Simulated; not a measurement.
```yaml
crystal:
  lattice:
    - [4.05029, 0.00000, 0.00000]
    - [0.00000, 6.67414, 0.00000]
    - [0.00000, 0.00000, 14.00088]
  atoms:
    - { symbol: Ga, position: [0.00000, 0.00159, 0.00007] }
    - { symbol: As, position: [0.00000, 0.37591, 0.99989] }
    - { symbol: Ga, position: [0.50000, 0.50139, 0.08371] }
    - { symbol: As, position: [0.50000, 0.87578, 0.08358] }
    - { symbol: Ga, position: [0.50000, 0.00139, 0.25044] }
    - { symbol: As, position: [0.50000, 0.37578, 0.25057] }
    - { symbol: Ga, position: [0.00000, 0.50159, 0.33408] }
    - { symbol: As, position: [0.00000, 0.87591, 0.33426] }
    - { symbol: Al, position: [0.00000, 0.00072, 0.50088] }
    - { symbol: As, position: [0.00000, 0.37422, 0.50126] }
    - { symbol: Al, position: [0.50000, 0.50041, 0.58393] }
    - { symbol: As, position: [0.50000, 0.87399, 0.58357] }
    - { symbol: Al, position: [0.50000, 0.00041, 0.75022] }
    - { symbol: As, position: [0.50000, 0.37399, 0.75059] }
    - { symbol: Al, position: [0.00000, 0.50072, 0.83327] }
    - { symbol: As, position: [0.00000, 0.87422, 0.83289] }
```

Computed with PBE (plane waves to 420 eV, PAW). Spin–orbit coupling is left out; PBE gaps are too small against experiment. Its k-point mesh 8×5×2, Fermi–Dirac width 0.01 eV.

Question: This cell holds two materials in layers. Name them, and give its gap.

Answer: A (10-10) superlattice of 2 layers of GaAs and 2 of AlAs (both in the wurtzite type), in-plane lattice that of GaAs; the cell holds Ga4As8Al4 (GaAs and AlAs held in this type, which need not be the stable form).
The strain of bulk AlAs held on this lattice, in plane and along the normal comes out as +0.20 and +0.47 %, then -0.18 % and the PBE gap of the superlattice over the mesh and listed points off it is 0.84 eV.
